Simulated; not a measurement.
A hypothetical phase is included: elements placed on a structure type, which no database files for this compound.

By PBEsol, the system below comes out a metal.

The ballistic (Sharvin) conductance counts the channels at the Fermi level: G/A = (e²/h) × channels of both spins per area.

Given:

```
Cr
1.0
    2.31797     0.00000     0.00000
    0.00000     2.31797     0.00000
    0.00000     0.00000     2.31797
Cr
1
Cartesian
  0.00000   0.00000   0.00000
```

The cell was relaxed by PBE-D3(BJ); by PBEsol it stands under a pressure of -2.7 GPa.

Signs of the converged moments (0: under 0.4 μB), in the order of the atoms: 0.

The current flows along the normal of the first two printed cell vectors, the (001) plane of the conventional cell. No spin-orbit coupling; the value is a mean over 0.1 eV about the Fermi level. The run is spin-polarised; the starting moment vanished, so the state is non-magnetic. Antiferromagnetic orders, which need a larger cell, were not tried.

### Question
Estimate the ballistic conductance per area that PBEsol run with an electronic-structure code returns for this system.

### Answer
2.1 × 10¹⁵ S/m² for both spins.
